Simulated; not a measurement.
**Unnamed-code run on TiTe2 (P1, 3 atoms in the cell): self-consistent single point**

Method of the run: PBE (plane waves, PAW; the unnamed code).

The input file:

Unnamed-code input:
```yaml
# TiTe2
crystal:
  lattice:
    - [3.824210, 0.000000, 0.000000]
    - [-1.912105, 3.311863, 0.000000]
    - [0.000000, 0.000000, 6.718250]
  atoms:
    - { symbol: Ti, position: [-0.004093, 0.000860, -0.000171] }
    - { symbol: Te, position: [0.668783, 0.330795, 0.749983] }
    - { symbol: Te, position: [0.335310, 0.668345, 0.250188] }
basis:
  ecutwfc: 420.0
kpoints:
  mp_grid: { grid: [6, 6, 3] }
hamiltonian:
  xc: pbe
  pseudopotentials: { kind: paw }
scf:
  occupations: { method: gaussian, width: 0.136 }
output:
  forces: true
  eigenvalues: true
  stress: true
```

The program printed (abridged):

```
WARN dft: RAYON_NUM_THREADS=1 ignored (pool sized by the plan → 1); use --threads N
Pseudopotentials: kind: paw
Pseudopotential: Ti, paw, valence charge 12
Pseudopotential: Te, paw, valence charge 16
Crystal: 3 atoms, lattice volume = 85.088 Å³
Basis set: ecut = 420 eV, 1643 PW (Γ), exchange–correlation on 54×54×90 points (8 copies of the dense FFT grid, shifted against one another)
Bands: 27, of which v1, the nominal top of the filled ones, is band 22 counted from 1 (21 counted from 0)
Symmetry: 1 space group operations
Space group: P1 (ITA 1), of the structure as read, at distance tolerance 4.4e-5 Å
k-points: 56 of 108 (time reversal used)
Initial density: superposition of atomic densities (neutral atoms: chi_scale 0, normalization atom), corrected by the library's trained network
Initial wavefunctions: pseudopotential atomic-orbital guess
Eigensolver: davidson
Functional: x = pbe(κ = 0.804, μ = 0.2195149727645171), c = pbe(β = 0.06672455060314922)
SCF iter   1: F=—  HF=-16461.678548 eV  |F-HF|=—  |Δ(HF+E_count)|=         —  Δρ=3.00e-3  dr2=1.01e-2  ethr=1.77e-3  ⟨swp⟩=5.4  Hψ=6558  notcnv=0
all-band conjugate gradients solve this SCF's bands
preconditioner: auto → LDOS
SCF iter   2: F=—  HF=-16461.679054 eV  |F-HF|=—  |Δ(HF+E_count)|=   5.06e-4  Δρ=3.07e-3  dr2=1.43e-2  ethr=2.29e-5  ⟨swp⟩=2.0  Hψ=3140  notcnv=0
SCF iter   3: F=—  HF=-16461.677356 eV  |F-HF|=—  |Δ(HF+E_count)|=   1.70e-3  Δρ=6.31e-4  dr2=5.25e-4  ethr=2.29e-5  ⟨swp⟩=2.9  Hψ=2691  notcnv=0  defer=3
SCF iter   4: F=—  HF=-16461.677300 eV  |F-HF|=—  |Δ(HF+E_count)|=   5.60e-5  Δρ=9.97e-5  dr2=1.06e-5  ethr=1.19e-6  ⟨swp⟩=2.4  Hψ=2367  notcnv=0  defer=3
SCF iter   5: F=—  HF=-16461.677344 eV  |F-HF|=—  |Δ(HF+E_count)|=   4.44e-5  Δρ=2.58e-5  dr2=7.63e-7  ethr=2.41e-8  ⟨swp⟩=2.0  Hψ=2685  notcnv=0  defer=3
SCF iter   6: F=—  HF=-16461.677344 eV  |F-HF|=—  |Δ(HF+E_count)|=   6.47e-8  Δρ=8.51e-6  dr2=1.10e-7  ethr=2.27e-10  ⟨swp⟩=7.2  Hψ=6425  notcnv=0
SCF iter   7: F=-16461.677344 eV  HF=-16461.677344 eV  |F-HF|=1.20e-9  |Δ(HF+E_count)|=   2.72e-9  Δρ=1.91e-6  dr2=2.12e-9  ethr=2.27e-10  ⟨swp⟩=4.8  Hψ=4746  notcnv=0
SCF 1 converged in 7 iterations: F = -16461.677344 eV  dr2 = 2.12e-9
SCF converged after 7 iterations
Free energy (F): -16461.677344 eV
Harris-Foulkes:  -16461.677344 eV  (|F-HF|=1.20e-9)
Internal energy: -16461.661535 eV  (E = F + TS)
E sigma→0 (E₀):  -16461.669440 eV
Entropy (-TS):   -0.015809 eV (-5.270 meV/atom)
Fermi energy:    9.396347 eV
--- Per-component energies (eV) ---
  E_band       = -705.336200
  E_kinetic    = 632.251700
  E_local      = -3738.429755  (includes V_loc(G=0)·N_el)
  E_nonlocal   = -612.019426
  E_hartree    = 2137.135740
  E_xc         = -346.043406
  E_vxc        = -330.244637  (∫ρ·V_xc dr)
  E_paw        = -10372.551349  (= ΣΔE_a)
  E_vpaw       = -931.165623  (= ΣTr[D̂ρ^β])
  E_aug_tail   = -0.000224  (compensation charges beyond the density's cutoff)
  E_ewald      = -4162.004815
  E_smearing   = -0.015809  (= −TS)
  E_closure    = 0.000000  (closes the sum)
  Σ components = -16461.677344   (vs F -16461.677344, Δ=0.00e0)
--- Forces (eV/Å), atoms counted from 1 ---
  atom   1  Ti     0.13350176    -0.02267647     0.02046642
  atom   2  Te    -0.08700944     0.04386082    -0.15307395
  atom   3  Te    -0.04648858    -0.02118508     0.13260648
  max |Σ_I F_I| component: 3.73e-6 eV/Å
--- Stress (GPa, compression-positive) ---
       -0.196413      -0.043450       0.121951
       -0.043450      -0.330978      -0.195921
        0.121951      -0.195921       0.599497
  P = ⅓ Tr σ = 0.0240 GPa (0.240 kbar)
  The stress holds the Pulay correction. Without it, at fixed plane waves, as pw.x and ABINIT print it: P = 0.0019 GPa
--- Band table (eV; the first three rows and the last of 56) ---
  k-point 0: bands = ["-48.1254", "-27.0686", "-27.0675", "-27.0620", "-27.0614", "-27.0455", "-27.0440", "-27.0423", "-27.0414", "-27.0352", "-27.0326", "-24.3701", "-24.3693", "-24.3503", "-2.7877", "-1.4829", "4.5025", "7.6373", "7.6455", [...]
  k-point 1: bands = ["-48.1254", "-27.0691", "-27.0681", "-27.0616", "-27.0610", "-27.0453", "-27.0437", "-27.0425", "-27.0415", "-27.0351", "-27.0328", "-24.3701", "-24.3694", "-24.3504", "-2.5899", "-1.8115", "5.3795", "7.6592", "7.6779", [...]
  k-point 2: bands = ["-48.1248", "-27.0680", "-27.0656", "-27.0631", "-27.0598", "-27.0463", "-27.0446", "-27.0422", "-27.0412", "-27.0342", "-27.0316", "-24.3809", "-24.3714", "-24.3460", "-2.5030", "-1.3411", "4.8541", "6.9820", "7.6744", [...]
  k-point 55: bands = ["-48.1232", "-27.0691", "-27.0633", "-27.0614", "-27.0556", "-27.0483", "-27.0442", "-27.0434", "-27.0406", "-27.0303", "-27.0285", "-24.4128", "-24.3780", "-24.3327", "-1.1674", "-1.0212", "4.5498", "5.2877", "7.0019", [...]
```

The run converged in 7 iterations.

The starting cell comes from a database of computed structures (which also holds hypothetical and non-ambient phases and stackings), without a prior relaxation at this level. Its atoms were displaced at random from the sites of space group no. 164. Spin-orbit coupling is off. Spin polarisation is off, so a magnetic state, if there is one, cannot be reached. The unnamed code's pressure includes its estimate of the finite-basis (Pulay) stress.
